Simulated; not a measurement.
The reference is AlAs in the zinc blende structure (space group F-43m, No. 216; a = 5.728 Å).

The other end (x = 1) is MgAs in the zinc blende structure (space group F-43m, No. 216; a hypothetical phase, not in the database extracts checked): 28.09 Å³/atom, gap zero; this end may not be an ambient phase.

All numbers come from PBE/PAW, without spin-orbit coupling.

Mg replaces a fraction x of Al; each row is one arrangement (x, atoms in the cell, starting space group or random), fully relaxed.

One change was made to it. Results:

```tsv
quantity	base	after
mixing energy (to 0.01 eV only: unlike meshes or grids) (against an end that may be hypothetical)	–	-0.03 eV/atom
mean first-shell distances	–	Al–As 2.470 Å (end compound 2.480 Å), Mg–As 2.662 Å (end compound 2.633 Å)
band gap	1.50 eV	zero
deviation of the volume from the linear (Vegard-type) interpolation	–	-2.1 %
```

Task: What was done to the base?
A) x(Mg) = 0.333, 6 atoms, Imm2
B) x(Mg) = 0.25, 8 atoms, Cm
C) x(Mg) = 0.667, 6 atoms, P3m1
D) x(Mg) = 0.75, 8 atoms, P-43m

Result: A, x(Mg) = 0.333, 6 atoms, Imm2. For comparison, the mean first-shell distances in the other runs: x(Mg) = 0.25, 8 atoms, Cm gives Al–As 2.479 Å (end compound 2.480 Å), Mg–As 2.632 Å (end compound 2.633 Å); x(Mg) = 0.667, 6 atoms, P3m1 gives Al–As 2.457 Å (end compound 2.480 Å), Mg–As 2.648 Å (end compound 2.633 Å); x(Mg) = 0.75, 8 atoms, P-43m gives Al–As 2.453 Å (end compound 2.480 Å), Mg–As 2.644 Å (end compound 2.633 Å).

Each cell is one ordered arrangement of few atoms, which overstates ordering effects compared with a random alloy. No phonon test of stability was made. All final runs are without spin polarisation. An odd electron count without spin: MgAl2As3, MgAs, MgAl3As4 and Mg3AlAs4. Under x(Mg) = 0.333, 6 atoms, Imm2 and x(Mg) = 0.667, 6 atoms, P3m1 the cell changed shape so far that it is another structure.
